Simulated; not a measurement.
Input and output of a self-consistent single point for RbCrSe₂ (R3m, 4 atoms in the cell) (unnamed code).

Method: PBEsol, default PAW files made with PBE (plane waves; the unnamed code).

```
CELL_PARAMETERS angstrom
      1.93697     1.11831     7.78303
     -1.93697     1.11831     7.78303
      0.00000    -2.23662     7.78303
ATOMIC_POSITIONS crystal
  Rb 0.16806 0.16806 0.16806
  Cr 0.99775 0.99775 0.99775
  Se 0.38859 0.38859 0.38859
  Se 0.60744 0.60744 0.60744
```
Moments meant for the start (each program seeds them in its own way; μB, in the order of the atoms Rb Cr Se Se): 0.0 3.0 0.0 0.0.

Reference input (self-consistent single point, DFT, PBEsol, plane waves, default PAW files made with PBE): basis.ecutwfc = 420 eV; kpoints.mp_grid.grid = 6 6 6; hamiltonian.xc = pbesol; hamiltonian.pseudopotentials = {kind: paw} (the program's default PAW files); magnetization.spin_polarized = true; scf.occupations.method = fermi_dirac; scf.occupations.width = 0.05 eV. This run's input differs from it in these lines:

```diff
@@ -24,3 +24,3 @@
     method: fermi_dirac
-    width: 0.05
+    width: 0.2
 output:
```

The program printed (abridged):

```
SCF iter   1: F=—  HF=-17419.706420 eV  |F-HF|=—  |Δ(HF+E_count)|=         —  Δρ=3.63e-2 (↑3.63e-2 ↓3.23e-2)  dr2=1.71e1  dr2_m=9.05e-2  M=2.660 μB ∫|m|=3.077 μB  β_m=0.30  ethr=3.10e-3  ⟨swp⟩=6.9  Hψ=10261  notcnv=0
Mixer restart at iter 1: flushing history
all-band conjugate gradients solve this SCF's bands
preconditioner: auto → Kerker (q_TF=auto, 2.465 Å⁻¹)
spin=Collinear: Kerker preconditioning applied to the charge; magnetization (m = ρ↑ − ρ↓) channel mixes plain (no charge-response kernel on spin).
   [... lines left out ...]
SCF iter  14: F=—  HF=-17417.572277 eV  |F-HF|=—  |Δ(HF+E_count)|=   2.73e-7  Δρ=3.92e-6 (↑3.92e-6 ↓2.57e-6)  dr2=8.79e-8  dr2_m=1.10e-9  M=2.998 μB ∫|m|=3.627 μB  β_m=0.99  ethr=2.31e-9  ⟨swp⟩=2.0  Hψ=4110  notcnv=0
SCF iter  15: F=-17417.572277 eV  HF=-17417.572277 eV  |F-HF|=3.22e-9  |Δ(HF+E_count)|=   8.16e-9  Δρ=1.28e-6 (↑1.28e-6 ↓1.21e-6)  dr2=1.09e-8  dr2_m=1.86e-11  M=2.998 μB ∫|m|=3.627 μB  ethr=1.60e-10  ⟨swp⟩=4.9  Hψ=10282  notcnv=0
SCF 1 converged in 15 iterations: F = -17417.572277 eV  dr2 = 1.09e-8
Magnetization: 2.9979 μB (28.9989 up, 26.0011 down)
Absolute magnetization: 3.6127 μB (∫|ρ↑−ρ↓|, with the PAW one-centre terms)
Spin contamination: 0.1240 ħ² per cell (⟨S²⟩ above its minimum at these occupations)
Per-site moments (μB) at R_I (Å): [(-0.003315518160604948, 1.3763978300388056), (2.9441545144135017, 1.0734449962178714), (-0.10953712256384164, 1.0761227957473753), (-0.09964817555942825, 1.0734449962178714)]
Free energy (F): -17417.572277 eV
Internal energy: -17417.500589 eV  (E = F + TS)
E sigma→0 (E₀):  -17417.536433 eV
Entropy (-TS):   -0.071688 eV (-17.922 meV/atom)
Fermi energy:    8.576108 eV
--- Forces (eV/Å), atoms counted from 1 ---
  atom   1  Rb     0.00000000     0.00000000    -0.10501019
   [... lines left out ...]
  atom   4  Se     0.00000000     0.00000000     0.39546938
--- Stress (GPa, compression-positive) ---
       -2.858254       0.000000       0.000000
        0.000000      -2.858254      -0.000000
        0.000000      -0.000000      -3.298348
  P = ⅓ Tr σ = -3.0050 GPa (-30.050 kbar)
  The stress holds the Pulay correction. Without it, at fixed plane waves, as pw.x and ABINIT print it: P = -3.0227 GPa
```

The run converged in 15 iterations. Against the reference run the free energy drops by 3.7 meV/atom, the pressure hardly changes (-3.07 to -3.00 GPa), the largest force goes from 0.411 to 0.395 eV/Å and the size of the net moment stays at 0.75 μB/atom.

The starting cell comes from a database of computed structures (which also holds hypothetical and non-ambient phases and stackings), without a prior relaxation at this level. Its lattice was rescaled by up to half a per cent. One atom was moved a little off its site on purpose. With one magnetic atom in the cell only a parallel order is possible. With a pressure of about -3 GPa the cell is away from its equilibrium volume at this level. The unnamed code's pressure includes its estimate of the finite-basis (Pulay) stress.

Cost on one core of a shared machine: roughly 30 s.

Keys are those of the unnamed code.
